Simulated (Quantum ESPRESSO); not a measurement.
# Quantum ESPRESSO run on FeAl (P1, 2 atoms in the cell): self-consistent single point

Computed with PBE, GBRV 1.5 ultrasoft (PBE) pseudopotentials (plane waves; Quantum ESPRESSO).

Input as run:

```fortran
&CONTROL
  calculation = 'scf',
  prefix = 'scf',
  outdir = './work',
  pseudo_dir = './',
  tprnfor = .true.,
  tstress = .true.,
/
&SYSTEM
  ibrav = 0,
  nat = 2,
  ntyp = 2,
  ecutwfc = 50,
  ecutrho = 400,
  occupations = 'smearing',
  smearing = 'fermi-dirac',
  degauss = 0.0073499,
/
&ELECTRONS
  conv_thr = 1.0d-10,
  mixing_beta = 0.7,
/
ATOMIC_SPECIES
Al    26.9815  al_pbe_v1.uspp.F.UPF
Fe    55.8450  fe_pbe_v1.5.uspp.F.UPF
ATOMIC_POSITIONS {crystal}
Al    0.50361300    0.49764600    0.50211600
Fe   -0.00361300    0.00235400   -0.00211600
K_POINTS {automatic}
10 10 10  0 0 0
CELL_PARAMETERS {bohr}
   5.49910302     0.00000000     0.00000000
   0.00000000     5.49910302     0.00000000
   0.00000000     0.00000000     5.49910302
```

Log, with long lists cut:

```
     G-vector sticks info
     --------------------
     sticks:   dense  smooth     PW     G-vecs:    dense   smooth      PW
     Sum         973     489    149                22575     8025    1419

     bravais-lattice index     =            0
     lattice parameter (alat)  =       5.4991  a.u.
     unit-cell volume          =     166.2936 (a.u.)^3
     number of atoms/cell      =            2
     number of atomic types    =            2
     number of electrons       =        19.00
     number of Kohn-Sham states=           14
     kinetic-energy cutoff     =      50.0000  Ry
     charge density cutoff     =     400.0000  Ry
     scf convergence threshold =      1.0E-10
     mixing beta               =       0.7000
     number of iterations used =            8  plain     mixing
     Exchange-correlation=  SLA  PW   PBX  PBC
                           (   1   4   3   4   0   0   0)

     crystal axes: (cart. coord. in units of alat)
               a(1) = (   1.000000   0.000000   0.000000 )
               a(2) = (   0.000000   1.000000   0.000000 )
               a(3) = (   0.000000   0.000000   1.000000 )

     reciprocal axes: (cart. coord. in units 2 pi/alat)
               b(1) = (  1.000000  0.000000  0.000000 )
               b(2) = (  0.000000  1.000000  0.000000 )
               b(3) = (  0.000000  0.000000  1.000000 )

     ./al_pbe_v1.uspp.F.UPF
     Pseudo is Ultrasoft + core correction, Zval =  3.0
     Using radial grid of  893 points,  3 beta functions with:
     Q(r) pseudized with  8 coefficients,  rinner =    0.900   0.900   0.900
                                                       0.900   0.900

     ./fe_pbe_v1.5.uspp.F.UPF
     Pseudo is Ultrasoft + core correction, Zval = 16.0
     Using radial grid of  861 points,  6 beta functions with:
     Q(r) pseudized with  8 coefficients,  rinner =    1.000   1.000   1.000
                                                       1.000   1.000

     atomic species   valence    mass     pseudopotential
     Al                3.00    26.98150     Al( 1.00)
     Fe               16.00    55.84500     Fe( 1.00)

     No symmetry found

   Cartesian axes

     site n.     atom                  positions (alat units)
         1        Al     tau(   1) = (   0.5036130   0.4976460   0.5021160  )
         2        Fe     tau(   2) = (  -0.0036130   0.0023540  -0.0021160  )

     number of k points=   504  Fermi-Dirac smearing, width (Ry)=  0.0073

     Number of k-points >= 100: set verbosity='high' to print them.

     Dense  grid:    22575 G-vectors     FFT dimensions: (  36,  36,  36)

     Smooth grid:     8025 G-vectors     FFT dimensions: (  25,  25,  25)

     Initial potential from superposition of free atoms

     starting charge      17.9975, renormalised to      19.0000

     Self-consistent Calculation

     iteration #  1     ecut=    50.00 Ry     beta= 0.70
     Davidson diagonalization with overlap
     ethr =  1.00E-02,  avg # of iterations =  3.7

     total energy              =    -254.51367481 Ry
     estimated scf accuracy    <       3.70380741 Ry

     iteration #  2     ecut=    50.00 Ry     beta= 0.70
     Davidson diagonalization with overlap
     ethr =  1.00E-02,  avg # of iterations =  3.0

     total energy              =    -255.10667653 Ry
     estimated scf accuracy    <      25.69396331 Ry

     iteration #  3     ecut=    50.00 Ry     beta= 0.70
     Davidson diagonalization with overlap
     ethr =  1.00E-02,  avg # of iterations =  2.1

     total energy              =    -257.15082371 Ry
     estimated scf accuracy    <       0.60998658 Ry

   [... 14 blocks of this kind left out ...]

     iteration # 18     ecut=    50.00 Ry     beta= 0.70
     Davidson diagonalization with overlap
     ethr =  2.26E-11,  avg # of iterations =  2.0

     total energy              =    -257.09770093 Ry
     estimated scf accuracy    <          2.4E-09 Ry

     iteration # 19     ecut=    50.00 Ry     beta= 0.70
     Davidson diagonalization with overlap
     ethr =  1.27E-11,  avg # of iterations =  2.0

     End of self-consistent calculation

     Number of k-points >= 100: set verbosity='high' to print the bands.

     the Fermi energy is    13.2166 ev

!    total energy              =    -257.09770093 Ry
     estimated scf accuracy    <          1.1E-11 Ry
     smearing contrib. (-TS)   =      -0.00689065 Ry
     internal energy E=F+TS    =    -257.09081028 Ry

     The total energy is F=E-TS. E is the sum of the following terms:
     one-electron contribution =    -163.87116196 Ry
     hartree contribution      =      91.07318813 Ry
     xc contribution           =     -33.56805027 Ry
     ewald contribution        =    -150.72478617 Ry

     convergence has been achieved in  19 iterations

     Forces acting on atoms (cartesian axes, Ry/au):

     atom    1 type  1   force =    -0.00575745    0.00375417   -0.00337497
     atom    2 type  2   force =     0.00575745   -0.00375417    0.00337497

     Total force =     0.010829     Total SCF correction =     0.000001

          total   stress  (Ry/bohr**3)                   (kbar)     P=      -66.68
  -0.00045405  -0.00000278   0.00000250          -66.79       -0.41        0.37
  -0.00000278  -0.00045296  -0.00000163           -0.41      -66.63       -0.24
   0.00000250  -0.00000163  -0.00045281            0.37       -0.24      -66.61

   JOB DONE.
```

The run converged in 19 iterations.

The starting cell has typed, rounded lattice constants, without a prior relaxation at this level. Its atoms were displaced at random from the sites of space group no. 221. Spin polarisation is off. With a pressure of about -7 GPa the cell is away from its equilibrium volume at this level.

Cost on one core of a shared machine: roughly 70 s.
